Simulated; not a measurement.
The parent structure is HgSe in the zinc blende structure (space group F-43m, No. 216; a = 6.183 Å).

Calculations: DFT with r2SCAN, PAW potentials and a 500 eV plane-wave cutoff, no SOC.

Before the change:

- Pressure: 0.0 GPa

Now apply this change: every lattice vector is stretched by 5.54 %; the atoms relax in the strained cell.

**Question.** What does the calculation give for the pressure and energy relative to the base after the change?

**Answer.** The pressure goes from zero to -5.4 GPa; the energy increases by 103 meV/atom.

The mesh was chosen for an insulator and is coarse for the gapless case. Stability against distortions was not tested. The final runs are not spin-polarised.
